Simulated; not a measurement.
Step 3 of the relaxation of Pd interstitial started as a split pair with Pd in fcc Pd, charge 0: positions (Å) and forces (eV/Å). Calculation: PBE, PAW (plane waves to 420 eV). 6×6×6 shifted k-points, no spin polarisation. The relaxation began from host sites. No random moves were made, so the site's symmetry is held. Other starts of this defect can end lower.

```
33
Lattice="7.8874 0.0000 0.0000 0.0000 7.8874 0.0000 0.0000 0.0000 7.8874" Properties=species:S:1:pos:R:3:forces:R:3 pbc="T T T"
Pd     0.0000     1.8303     1.8303    0.0000    0.1524    0.1524
Pd     2.1126     0.0000     2.2445   -0.1267    0.0000    0.0692
Pd     2.1126     2.2445     0.0000   -0.1267    0.0692    0.0000
Pd     0.0000     0.0000     3.9437    0.0000    0.0000    0.0000
Pd     0.0000     1.8303     6.0571    0.0000    0.1524   -0.1524
Pd     2.1126     0.0000     5.6429   -0.1267    0.0000   -0.0692
Pd     1.8733     2.0536     3.9437    0.2160   -0.1546    0.0000
Pd     0.0000     3.9437     0.0000    0.0000    0.0000    0.0000
Pd     0.0000     6.0571     1.8303    0.0000   -0.1524    0.1524
Pd     1.8733     3.9437     2.0536    0.2160    0.0000   -0.1546
Pd     2.1126     5.6429     0.0000   -0.1267   -0.0692    0.0000
Pd     0.0000     3.9437     3.9437    0.0000    0.0000    0.0000
Pd     0.0000     6.0571     6.0571    0.0000   -0.1524   -0.1524
Pd     1.8733     3.9437     5.8338    0.2160    0.0000    0.1546
Pd     1.8733     5.8338     3.9437    0.2160    0.1546    0.0000
Pd     3.9437     0.0000     0.0000    0.0000    0.0000    0.0000
Pd     3.9437     2.0404     2.0404    0.0000   -0.1246   -0.1246
Pd     5.7748     0.0000     2.2445    0.1267    0.0000    0.0692
Pd     5.7748     2.2445     0.0000    0.1267    0.0692    0.0000
Pd     3.9437     0.0000     3.9437    0.0000    0.0000    0.0000
Pd     3.9437     2.0404     5.8470    0.0000   -0.1246    0.1246
Pd     5.7748     0.0000     5.6429    0.1267    0.0000   -0.0692
Pd     6.0141     2.0536     3.9437   -0.2160   -0.1546    0.0000
Pd     3.9437     3.9437     0.0000    0.0000    0.0000    0.0000
Pd     3.9437     5.8470     2.0404    0.0000    0.1246   -0.1246
Pd     6.0141     3.9437     2.0536   -0.2160    0.0000   -0.1546
Pd     5.7748     5.6429     0.0000    0.1267   -0.0692    0.0000
Pd     3.9437     3.9437     3.9437    0.0000    0.0000    0.0000
Pd     3.9437     5.8470     5.8470    0.0000    0.1246    0.1246
Pd     6.0141     3.9437     5.8338   -0.2160    0.0000    0.1546
Pd     6.0141     5.8338     3.9437   -0.2160    0.1546    0.0000
Pd    -1.1773     0.0000     0.0000    0.5477    0.0000    0.0000
Pd     1.1773     0.0000     0.0000   -0.5477    0.0000    0.0000
```

The cell's energy here lies 0.14 eV above the relaxed end, reached after 5 steps.
